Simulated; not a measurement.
The reference is P in the black-P type structure (space group Cmce, No. 64; a = 3.350 Å, b = 9.898 Å, c = 3.827 Å; layered, stacked along the Cartesian y axis). This is the cell as relaxed at the level below, which contracts it strongly, above all along c, and makes it metallic; real black phosphorus is a semiconductor with a clearly longer c axis. Axes: x, y, z lie along a, b, c of the conventional cell.

Calculations: PBEsol-D3(BJ), spin-orbit coupling left out.

Strains are applied to the cell and any free atomic positions relax.

One change was made to it. Results:

The energy grows by 1.0 meV/atom; the largest internal atomic displacement comes out as 0.031 Å; the pressure (mean of the normal stresses, compression positive) goes from zero to -0.3 GPa.

Q: Which change produced these results?
A) uniaxial strain ε_yy = −2.69 %
B) strain tensor (xx, yy, zz, yz, xz, xy) = (−0.59, +0.82, +1.01, −0.67, −0.09, +0.92) %
C) strain tensor (xx, yy, zz, yz, xz, xy) = (+0.29, −2.18, +0.97, +0.59, +0.75, −0.20) %
D) isotropic strain −3.57 %
E) strain tensor (xx, yy, zz, yz, xz, xy) = (+0.27, −0.80, +1.13, +2.04, −0.05, +0.96) %

A: B, strain tensor (xx, yy, zz, yz, xz, xy) = (−0.59, +0.82, +1.01, −0.67, −0.09, +0.92) %. For comparison, the energy relative to the base in the other runs: uniaxial strain ε_yy = −2.69 % gives +4.2 meV/atom; strain tensor (xx, yy, zz, yz, xz, xy) = (+0.29, −2.18, +0.97, +0.59, +0.75, −0.20) % gives +4.1 meV/atom; isotropic strain −3.57 % gives +33 meV/atom; strain tensor (xx, yy, zz, yz, xz, xy) = (+0.27, −0.80, +1.13, +2.04, −0.05, +0.96) % gives +3.1 meV/atom.

Without a gap, meshes like the base's 15×15×12 leave anisotropic stresses uncertain by several tenths of a GPa, and small strain energies with them. No phonon test of stability was made.
